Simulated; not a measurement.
A 95-atom cell of Ba on the Zr site + O vacancy in tetragonal ZrO2, charge 0, off equilibrium (a step of a relaxation). Computed with PBE, PAW (plane waves to 420 eV). 2×2×2 shifted k-points, no spin polarisation. The relaxation began from host sites, with small random moves.

```
95
Lattice="7.242 7.242 0.000 -7.242 7.242 0.000 0.000 0.000 10.566" Properties=species:S:1:pos:R:3 pbc="T T T"
Ba    -0.001     0.369     0.234
Zr    -2.011     1.760     2.746
Zr     2.009     1.763     2.743
Zr    -0.001     3.882    -0.197
O     -0.003     1.588     3.237
O     -1.538     3.411     1.533
O     -1.830     3.503     4.220
O      1.532     3.415     1.531
O      1.823     3.501     4.216
O     -0.006     5.509     0.988
O     -0.003     5.287     3.615
Zr    -0.002    -0.026     5.260
Zr    -1.866     1.801     7.888
Zr     1.867     1.799     7.887
Zr    -0.003     3.669     5.234
O     -0.005     1.844     6.127
O     -0.001     1.957     8.823
O     -1.844     3.629     6.848
O     -1.827     3.641     9.485
O      1.835     3.629     6.844
O      1.825     3.647     9.482
O     -0.006     5.430     6.281
O     -0.002     5.400     8.918
Zr    -3.643     3.571    -0.051
Zr    -5.444     5.395     2.706
Zr    -1.796     5.335     2.576
Zr    -3.587     7.185     0.029
O     -3.429     5.342     1.015
O     -3.576     5.359     3.667
O     -5.177     7.186     1.692
O     -5.358     7.288     4.282
O     -1.743     7.234     1.648
O     -1.769     7.167     4.260
O     -3.599     9.034     1.058
O     -3.483     9.072     3.767
Zr    -3.648     3.632     5.315
Zr    -5.469     5.503     7.981
Zr    -1.877     5.412     7.889
Zr    -3.562     7.246     5.304
O     -3.600     5.454     6.326
O     -3.623     5.333     8.946
O     -5.478     7.256     6.847
O     -5.209     7.276     9.388
O     -1.812     7.258     6.915
O     -1.812     7.221     9.552
O     -3.618     9.051     6.339
O     -3.572     9.192     8.949
Zr     3.645     3.570    -0.049
Zr     1.791     5.333     2.579
Zr     5.446     5.396     2.703
Zr     3.587     7.184     0.031
O      3.426     5.343     1.013
O      3.570     5.355     3.667
O      1.736     7.233     1.651
O      1.763     7.162     4.263
O      5.168     7.187     1.695
O      5.356     7.286     4.281
O      3.587     9.035     1.059
O      3.478     9.067     3.770
Zr     3.642     3.636     5.311
Zr     1.875     5.406     7.894
Zr     5.468     5.508     7.984
Zr     3.557     7.245     5.306
O      3.596     5.454     6.329
O      3.624     5.332     8.948
O      1.805     7.253     6.915
O      1.809     7.221     9.551
O      5.477     7.255     6.846
O      5.208     7.273     9.390
O      3.611     9.047     6.343
O      3.571     9.185     8.948
Zr     0.000     7.353     0.014
Zr    -1.752     9.044     2.625
Zr     1.749     9.046     2.623
Zr     0.001    11.001     0.044
O     -0.001     9.133     1.063
O     -0.001     9.059     3.702
O     -1.921    10.861     1.650
O     -1.770    10.945     4.293
O      1.906    10.866     1.650
O      1.768    10.940     4.293
O     -0.011    12.570     1.286
O      0.000    12.781     3.791
Zr    -0.002     7.258     5.307
Zr    -1.789     9.092     7.934
Zr     1.791     9.084     7.934
Zr    -0.002    10.913     5.357
O     -0.002     9.073     6.332
O      0.000     9.017     8.970
O     -1.823    10.894     6.922
O     -1.766    10.886     9.579
O      1.825    10.892     6.922
O      1.767    10.894     9.577
O      0.005    12.696     6.379
O     -0.002    12.645     8.995
```

Q: Which atoms (counted from 1) feel the largest forces, and how much energy is released by the end of this relaxation?

A: 
```
atom     Fx     Fy     Fz  size (eV/Å)
----  -----  -----  -----  -----------
Ba1    0.01  -0.30  -0.12         0.32
Zr62  -0.23   0.09  -0.18         0.31
Zr4    0.00  -0.16   0.24         0.29
O17    0.01   0.17  -0.24         0.29
Zr37   0.23   0.12  -0.13         0.29
```
Relaxation lowers the energy by 0.34 eV.
